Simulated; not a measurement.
Starting structure for a constructed model of the (111)B surface of zinc-blende BN, N-terminated, 2x2 B adatom at T4 (bottom of the slab: 3 H on 4 bottom sites).

```
CELL_PARAMETERS angstrom
      5.12629     0.00000     0.00000
     -2.56315     4.43950     0.00000
      0.00000     0.00000    27.50000
ATOMIC_POSITIONS crystal
  B  0.33333 0.16667 0.33743
  B  0.83333 0.16667 0.33743
  B  0.33333 0.66667 0.33743
  B  0.83333 0.66667 0.33743
  N  0.16667 0.33333 0.35646
  N  0.66667 0.33333 0.35646
  N  0.16667 0.83333 0.35646
  N  0.66667 0.83333 0.35646
  B  0.16667 0.33333 0.41353
  B  0.66667 0.33333 0.41353
  B  0.16667 0.83333 0.41353
  B  0.66667 0.83333 0.41353
  N  0.00000 0.00000 0.43256
  N  0.50000 0.00000 0.43256
  N  0.00000 0.50000 0.43256
  N  0.50000 0.50000 0.43256
  B  0.00000 0.00000 0.48964
  B  0.50000 0.00000 0.48964
  B  0.00000 0.50000 0.48964
  B  0.50000 0.50000 0.48964
  N  0.33333 0.16667 0.50866
  N  0.83333 0.16667 0.50866
  N  0.33333 0.66667 0.50866
  N  0.83333 0.66667 0.50866
  B  0.33333 0.16667 0.56574
  B  0.83333 0.16667 0.56574
  B  0.33333 0.66667 0.56574
  B  0.83333 0.66667 0.56574
  N  0.16667 0.33333 0.58476
  N  0.66667 0.33333 0.58476
  N  0.16667 0.83333 0.58476
  N  0.66667 0.83333 0.58476
  B  0.16667 0.33333 0.64184
  B  0.66667 0.33333 0.64184
  B  0.16667 0.83333 0.64184
  B  0.66667 0.83333 0.64184
  N  0.00000 0.00000 0.66087
  N  0.50000 0.00000 0.66087
  N  0.00000 0.50000 0.66087
  N  0.50000 0.50000 0.66087
  H  0.33333 0.16667 0.29343
  H  0.83333 0.16667 0.29343
  H  0.33333 0.66667 0.29343
  B  0.16667 0.83333 0.70657
```

These are PBE (plane waves to 420 eV, PAW) values and carry that method's errors.

Set-up: 44 atoms, 11.4 Å thick at the start with caps and adatoms (thin: gaps and levels are the slab's own); mesh 5x5x1; 0.025 eV smearing; dipole correction on; 8 atoms held, the rest relaxed; held to the start's symmetry, so lower structures may exist; no spin, no spin-orbit, no U. Held atoms (counted from 1): 9, 10, 11, 12, 13, 14, 15, 16.

Which atoms move most when this structure relaxes, how far, and what energy is gained?

the energy falls by 4.47 eV. In PBE it lies 0.17 eV a 1x1 cell over the lowest computed structure of the same composition (2x2 B adatom at H3). Moves over a fifth of the largest (Å, atoms counted from 1):

```json
[
 {"atom": "B44", "Δx": "0.00", "Δy": "0.00", "Δz": "-0.50"},
 {"atom": "B4", "Δx": "0.00", "Δy": "0.00", "Δz": "0.30"},
 {"atom": "B35", "Δx": "0.00", "Δy": "0.00", "Δz": "-0.29"},
 {"atom": "B33", "Δx": "0.06", "Δy": "0.04", "Δz": "0.17"},
 {"atom": "B34", "Δx": "-0.06", "Δy": "0.04", "Δz": "0.17"},
 {"atom": "B36", "Δx": "0.00", "Δy": "-0.07", "Δz": "0.17"},
 {"atom": "N31", "Δx": "0.00", "Δy": "0.00", "Δz": "-0.13"},
 {"atom": "N37", "Δx": "0.08", "Δy": "-0.05", "Δz": "0.06"},
 {"atom": "N38", "Δx": "-0.08", "Δy": "-0.05", "Δz": "0.06"},
 {"atom": "N39", "Δx": "0.00", "Δy": "0.09", "Δz": "0.06"}
]
```

Path of the relaxation:

| step | E − E_final (eV) |
|---|---|
| 1 | 4.469 |
| 2 | 2.107 |
| 3 | 0.455 |
| 4 | 0.062 |
| 6 | 0.002 |
| 7 | 0.000 |
| 8 | 0.000 |
| 9 | 0.000 |
